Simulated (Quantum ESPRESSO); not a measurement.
The steps of a band-structure calculation for Hf3N4 (I-43d, 14 atoms in the cell) with Quantum ESPRESSO.

Method of the run: PBE, GBRV 1.5 ultrasoft (PBE) pseudopotentials (plane waves; Quantum ESPRESSO).

Step 1 (scf):

```fortran
&control
  calculation = 'scf'
  prefix = 'scf'
  outdir = './out'
  pseudo_dir = './'
  verbosity = 'high'
  tprnfor = .true.
  tstress = .true.
/
&system
  ibrav = 0
  nat = 14
  ntyp = 2
  ecutwfc = 40
  ecutrho = 320
  occupations = 'smearing'
  smearing = 'gauss'
  degauss = 0.00147
  nbnd = 62
/
&electrons
  conv_thr = 1.0d-10
  mixing_beta = 0.7
/
ATOMIC_SPECIES
Hf   178.4900  hf_pbe_v1.uspp.F.UPF
N     14.0070  n_pbe_v1.2.uspp.F.UPF
ATOMIC_POSITIONS bohr
Hf   -3.15339071    4.73008606    6.30678142
Hf    1.57669535    6.30678142    3.15339071
Hf    3.15339071    1.57669535    6.30678142
Hf    4.73008606    6.30678142   -3.15339071
Hf    6.30678142   -3.15339071    4.73008606
Hf    6.30678142    3.15339071    1.57669535
N     0.84296440    7.14974582   -0.84296440
N     3.99635511    2.31042630   -2.31042630
N     5.46381701    5.46381701    5.46381701
N     2.31042630   -2.31042630    3.99635511
N     7.14974582   -0.84296440    0.84296440
N    -2.31042630    3.99635511    2.31042630
N    -0.84296440    0.84296440    7.14974582
N     2.31042630    2.31042630    2.31042630
K_POINTS automatic
3 3 3  1 1 1
CELL_PARAMETERS bohr
  -6.30678142     6.30678142     6.30678142
   6.30678142    -6.30678142     6.30678142
   6.30678142     6.30678142    -6.30678142
```

Step 2 (bands):

```fortran
&control
  calculation = 'bands'
  prefix = 'scf'
  outdir = './out'
  pseudo_dir = './'
  verbosity = 'high'
/
&system
  ibrav = 0
  nat = 14
  ntyp = 2
  ecutwfc = 40
  ecutrho = 320
  occupations = 'smearing'
  smearing = 'gauss'
  degauss = 0.00147
  nbnd = 69
/
&electrons
  conv_thr = 1.0d-10
  startingwfc = 'random'
  diago_thr_init = 1.0d-6
  diagonalization = 'cg'
/
ATOMIC_SPECIES
Hf   178.4900  hf_pbe_v1.uspp.F.UPF
N     14.0070  n_pbe_v1.2.uspp.F.UPF
ATOMIC_POSITIONS bohr
Hf   -3.15339071    4.73008606    6.30678142
Hf    1.57669535    6.30678142    3.15339071
Hf    3.15339071    1.57669535    6.30678142
Hf    4.73008606    6.30678142   -3.15339071
Hf    6.30678142   -3.15339071    4.73008606
Hf    6.30678142    3.15339071    1.57669535
N     0.84296440    7.14974582   -0.84296440
N     3.99635511    2.31042630   -2.31042630
N     5.46381701    5.46381701    5.46381701
N     2.31042630   -2.31042630    3.99635511
N     7.14974582   -0.84296440    0.84296440
N    -2.31042630    3.99635511    2.31042630
N    -0.84296440    0.84296440    7.14974582
N     2.31042630    2.31042630    2.31042630
K_POINTS crystal_b
8
  0.00000000   0.00000000   0.00000000   9  ! G
  0.50000000  -0.50000000   0.50000000   7  ! H
  0.00000000   0.00000000   0.50000000   7  ! N
  0.00000000   0.00000000   0.00000000   8  ! G
  0.25000000   0.25000000   0.25000000   8  ! P
  0.50000000  -0.50000000   0.50000000   1  ! H
  0.25000000   0.25000000   0.25000000   5  ! P
  0.00000000   0.00000000   0.50000000   1  ! N
CELL_PARAMETERS bohr
  -6.30678142     6.30678142     6.30678142
   6.30678142    -6.30678142     6.30678142
   6.30678142     6.30678142    -6.30678142
```

Step 3 (bands.x):

```fortran
&bands
  prefix = 'scf'
  outdir = './out'
  filband = 'bands.dat'
  lsym = .false.
/
```

Output of bands (abridged):

```
     Atomic positions and unit cell read from directory:
     ./out/scf.save/

     Message from routine setup:
     using ibrav=0 with symmetry is DISCOURAGED, use correct ibrav instead
     G-vector sticks info
     --------------------
     sticks:   dense  smooth     PW     G-vecs:    dense   smooth      PW
     Sum        2861    1423    411                96987    34221    5425

     bravais-lattice index     =            0
   [... lines left out ...]
     unit-cell volume          =    1003.4213 (a.u.)^3
   [... lines left out ...]
   -13.7578 -13.6691 -13.6691 -13.6691 -13.6443 -13.2652 -13.2652 -13.2652
   -13.2463 -13.2463 -13.0387 -13.0387 -13.0387 -13.0189 -13.0189 -13.0189
     0.8081   2.4315   3.8367   3.8367   3.8367   3.9321   3.9321   3.9321
    10.5014  10.5014  10.5014  10.5787  10.5787  11.8784  11.8784  12.1286
    13.4166  13.4166  13.4166  14.1165  14.1165  14.1165  14.2087  15.1838
    15.1838  15.1838  15.5049  15.5049  15.5049  16.8837  16.8837  16.8837
    17.9278  17.9278  18.6484  18.6484  18.6484  20.7817  20.7817  20.7817
    22.1262  22.1262  22.1263  22.6214  22.6216

          k = 0.0000 0.0962 0.0000 (  4253 PWs)   bands (ev):

   -44.6240 -44.5670 -44.5666 -44.5666 -44.5452 -44.5446 -13.7671 -13.7671
   -13.7491 -13.6931 -13.6500 -13.6500 -13.6186 -13.3181 -13.2650 -13.2650
   -13.2495 -13.1928 -13.0508 -13.0485 -13.0485 -13.0236 -13.0171 -13.0171
     0.8538   2.4479   3.7983   3.8182   3.8182   3.9089   3.9223   3.9223
    10.2647  10.5689  10.5689  10.6353  10.8487  11.8907  11.9179  12.1365
    13.3475  13.4286  13.4286  14.1037  14.1037  14.1247  14.1612  15.1426
    15.1483  15.1483  15.4478  15.4489  15.4489  16.6903  16.8609  16.8609
    18.0175  18.0558  18.7265  18.7265  18.7556  20.7075  20.7245  20.7245
    22.0805  22.0864  22.0864  22.5739  22.6432

   [... 44 blocks of this kind left out ...]
```

Output of bands.x (abridged):

```
     Reading xml data from directory:

     ./out/scf.save/

     G-vector sticks info
     --------------------
     sticks:   dense  smooth     PW     G-vecs:    dense   smooth      PW
     Sum        2861    1423    411                96987    34221    5425

     negative rho (up, down):  6.647E-01 0.000E+00
     Reading collected, re-writing distributed wavefunctions
     high-symmetry point:  0.0000 0.0000 0.0000   x coordinate   0.0000
     high-symmetry point:  0.0000 0.8660 0.0000   x coordinate   0.8660
     high-symmetry point:  0.4330 0.4330 0.0000   x coordinate   1.4784
     high-symmetry point:  0.0000 0.0000 0.0000   x coordinate   2.0908
     high-symmetry point:  0.4330 0.4330 0.4330   x coordinate   2.8408
     high-symmetry point:  0.0000 0.8660 0.0000   x coordinate   3.5908
     high-symmetry point:  0.4330 0.4330 0.4330   x coordinate   3.5908
     high-symmetry point:  0.4330 0.4330 0.0000   x coordinate   4.0238

     Plottable bands (eV) written to file bands.dat.gnu
     Bands written to file bands.dat

   JOB DONE.
```

The gap along the path is 1.04 eV.

The starting cell comes from a database of computed structures (which also holds hypothetical and non-ambient phases and stackings), without a prior relaxation at this level. Its lattice was rescaled by a random factor within 2.5 % of one. Spin-orbit coupling is off.
